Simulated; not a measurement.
# A computed series for Mo: response to strain

Base system: Mo in the bcc (W type) structure (space group Im-3m, No. 229; relaxed with 0.1 eV smearing).

```yaml
crystal:
  lattice:
    - [-1.58057, 1.58057, 1.58057]
    - [1.58057, -1.58057, 1.58057]
    - [1.58057, 1.58057, -1.58057]
  atoms:
    - { symbol: Mo, position: [0.00000, 0.00000, 0.00000] }
```

Cartesian axes are those of the cell as printed.

Strains are applied to the cell and any free atomic positions relax; under biaxial strain the out-of-plane vector relaxes too.

Computed with PBE (plane waves to 420 eV, PAW, no spin-orbit coupling).

Notes on the quantities. pressure: mean of the normal stresses, compression positive.

| change | pressure | ratio −ε⊥/ε∥ |
|---|---|---|
| base | 0.0 GPa | – |
| biaxial strain −3.00 %, plane normal [001], relaxed out of plane | 10.9 GPa | 0.78 |
| biaxial strain −2.50 %, plane normal [001], relaxed out of plane | 9.0 GPa | 0.76 |
| biaxial strain −2.00 %, plane normal [001], relaxed out of plane | 7.2 GPa | 0.75 |
| biaxial strain −1.00 %, plane normal [001], relaxed out of plane | 3.5 GPa | 0.72 |
| biaxial strain −0.50 %, plane normal [001], relaxed out of plane | 1.7 GPa | – |
| biaxial strain +0.50 %, plane normal [001], relaxed out of plane | -1.7 GPa | – |
| biaxial strain +1.00 %, plane normal [001], relaxed out of plane | -3.3 GPa | 0.68 |
| biaxial strain +1.50 %, plane normal [001], relaxed out of plane | [?] | [?] |
| biaxial strain +3.00 %, plane normal [001], relaxed out of plane | -9.0 GPa | 0.66 |

**Question.** Fill in the withheld entries from the trend.

**Answer.** 
- biaxial strain +1.50 %, plane normal [001], relaxed out of plane, pressure: -4.8 GPa
- biaxial strain +1.50 %, plane normal [001], relaxed out of plane, ratio −ε⊥/ε∥: 0.67

Stability against distortions was not tested. All final runs are without spin polarisation.

The program is a first-principles code.
